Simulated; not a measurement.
A 16-atom cell of (Ga,In)N started in the zinc blende structure, site fractions Ga 0.375, In 0.625, short-range order -0.07 in the first shell of the mixed sites (0 is random, a negative value favours unlike neighbours), space group R3m at the end, an ordered arrangement that its symmetry holds. The mixed sublattice has 8 sites.

The mixing enthalpy is taken against the end members in the zinc blende type (which need not be the stable form of GaN and InN), relaxed in the same cell and mesh.

All values below come from PBE (plane waves to 420 eV, PAW). Scalar-relativistic, without spin–orbit coupling; PBE gaps are too small against experiment. Its k-point mesh 4×4×4, Fermi–Dirac width 0.01 eV.

```tsv
cell	energy at zero smearing (eV)
GaN	-33343.259
InN	-47852.807
Ga3In5N8	-42410.730
```

Task: Work out the mixing enthalpy per mixed site and the interaction parameter Ω of a regular solution.

Result: With x = 5/8 of the second end member, ΔH = [-42410.730 − 3/8 × (-33343.259) − 5/8 × (-47852.807)] / 8 = 125 meV against the separate end members. Ω = ΔH / x(1 − x) = 532 meV.
